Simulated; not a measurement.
The starting structures come from a database of crystals and need not be the phases stable at ambient conditions.

By PBEsol, the system below comes out a metal.

**Open channels of FeNi (P4/mmm, not sure to be the ambient phase, 2 atoms a cell, 11.1 Å³ an atom, -6 GPa at this level) against energy**

These are PBEsol (plane waves, PAW) values and carry that method's errors.

Direction: normal of (001); mesh across the current 36×36; rigid bands, no spin-orbit coupling. The ferromagnetic order is imposed.

| E − E_F (eV) | G/A, both spins (10¹⁵ S/m²) |
|---|---|
| -1.5 | 1.7 |
| -1.3 | 1.9 |
| -1.1 | ___ |
| -0.9 | 2.2 |
| -0.7 | ___ |
| -0.5 | 1.5 |
| -0.3 | 1.1 |
| -0.1 | 0.91 |
| 0.1 | 0.86 |
| 0.3 | 0.81 |
| 0.5 | 1.0 |
| 0.7 | 1.2 |
| 0.9 | 1.3 |
| 1.1 | 1.2 |
| 1.3 | 1.3 |
| 1.5 | 1.5 |

Question: Some entries are withheld; supply them.

Answer: 
- -1.1, G/A, both spins (10¹⁵ S/m²): 2.0
- -0.7, G/A, both spins (10¹⁵ S/m²): 2.0
